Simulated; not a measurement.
Alloy series in PbI2

Start from PbI2 in the CdI2 type structure (space group P-3m1, No. 164; a = 4.5593 Å, c = 6.9727 Å).

The other end (x = 1) is SiI$_{2}$ in the CdI2 type structure (space group P-3m1, No. 164; a hypothetical phase, not in the database extracts checked): 33.21 Å³/atom, gap 1.47 eV; this end may not be an ambient phase.

Si replaces a fraction x of Pb; each row is one arrangement (x, atoms in the cell, starting space group or random), fully relaxed.

Calculations: Kohn–Sham DFT with the PBE-D3(BJ) functional, run with PAW and 420 eV plane waves, scalar-relativistic without spin-orbit coupling, earlier PAW set.

Notes on the quantities. mixing energy: against an end that may be hypothetical; deviation of the volume from the linear: Vegard-type) interpolation.

| change | density | mixing energy | deviation of the volume from the linear |
|---|---|---|---|
| base | 6.10 g/cm³ | – | – |
| x(Si) = 0.5, 6 atoms, P2/m | 5.48 g/cm³ | +18 meV/atom | 0.0 % |
| x(Si) = 0.5, 6 atoms, C2/m | 5.44 g/cm³ | +20 meV/atom | +0.7 % |
| x(Si) = 0.5, 6 atoms, P-3m1 | 5.53 g/cm³ | +22 meV/atom | -1.0 % |

These are small ordered cells, not random alloys; other orderings at the same x differ. Spin-orbit coupling, missing from the scalar runs, can matter with I and Pb. Stability against distortions was not tested. The D3 term's C6 switches between coordination references near this geometry, which can add small steps to energies.
